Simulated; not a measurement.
An input (r2SCAN+rVV10 (plane waves to 500 eV, PAW, no spin-orbit coupling)):

Input:
```yaml
crystal:
  lattice:
    - [3.5637332646, 0, 0]
    - [-1.7818666323, 3.0862835394, 0]
    - [0, 0, 12.4909673199]
  atoms:
    - { symbol: Ti, position: [0, 0, 0] }
    - { symbol: Ti, position: [0, 0, 0.5] }
    - { symbol: S, position: [0.3333333333, 0.6666666667, 0.1081812978] }
    - { symbol: Te, position: [0.3333333333, 0.6666666667, 0.644235188] }
    - { symbol: Te, position: [0.6666666667, 0.3333333333, 0.355764812] }
    - { symbol: S, position: [0.6666666667, 0.3333333333, 0.8918187022] }
basis: { ecutwfc: 500, ecutrho_ratio: 4, xc_grid: 4, fft_grid_basis: typed }
kpoints: { mp_grid: { grid: [15, 15, 4] } }
hamiltonian:
  xc: r2scan
  dispersion: rvv10
  pseudopotentials: { kind: paw }
scf: { occupations: { method: fermi_dirac, width: 0.05 }, convergence: { dr2_threshold: 0.0000000006 } }
output: { forces: true, stress: true }
checkpoint: { write: state.ck, write_every: 1000 }
```

**Question.** Which symmetry and how many k-points will the program report, and about how many plane waves at Γ?

**Answer.** Space group P-3m1 (ITA 164) with 12 operations, k-points 100 of 900, and 3549 plane waves at Γ.

Each cell is one ordered arrangement of few atoms, which overstates ordering effects compared with a random alloy. No phonon test of stability was made. All final runs are without spin polarisation. The cell was made from TiS2 by this change: x(Te) = 0.5, 6 atoms, P-3m1.
